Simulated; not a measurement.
Base system: TiSi2 (space group Cmcm, No. 63; a = 3.527 Å, b = 13.523 Å, c = 3.566 Å).

Structures relaxed with r2SCAN, PAW, 500 eV (spin-orbit coupling left out), earlier PAW set.

Base:

Simulated powder pattern, Cu Kα, λ = 1.54184 Å (kinematic, ideal powder, no thermal factors, no anomalous dispersion; the 8 strongest lines at most, above 2 %, up to 2θ = 90°):

```
2θ (°)  I/Imax (%)    hkl
------  ----------  -----
28.30           11  (021)
32.23         10.0  (130)
40.00           18  (060)
41.20          100  (131)
47.74           10  (061)
51.24           14  (002)
51.84           14  (200)
89.74          9.9  (133)
```

One thing is altered: Hg takes the place of Si on all its sites; the structure is relaxed again.

After the change:

Simulated powder pattern, Cu Kα, λ = 1.54184 Å (kinematic, ideal powder, no thermal factors, no anomalous dispersion; the 8 strongest lines at most, above 2 %, up to 2θ = 90°):

| 2θ (°) | I/Imax (%) | hkl |
|---|---|---|
| 22.07 | 15 | (110) |
| 36.47 | 100 | (131) |
| 41.42 | 18 | (002) |
| 42.53 | 16 | (200) |
| 43.11 | 16 | (060) |
| 72.31 | 14 | (133) |
| 73.85 | 13 | (331) |
| 74.68 | 12 | (191) |

The indices refer to each structure's own conventional cell; one index is shown for lines that coincide.

Whether these cells are dynamically stable was not tested. As relaxed here, TiHg2 is a hypothetical phase, not in the database extracts checked. All final runs are without spin polarisation. TiHg2 changed shape or symmetry markedly on relaxing and may have left the parent's structure type. TiHg2 has a high density of states at the Fermi level and may be magnetic at this level.
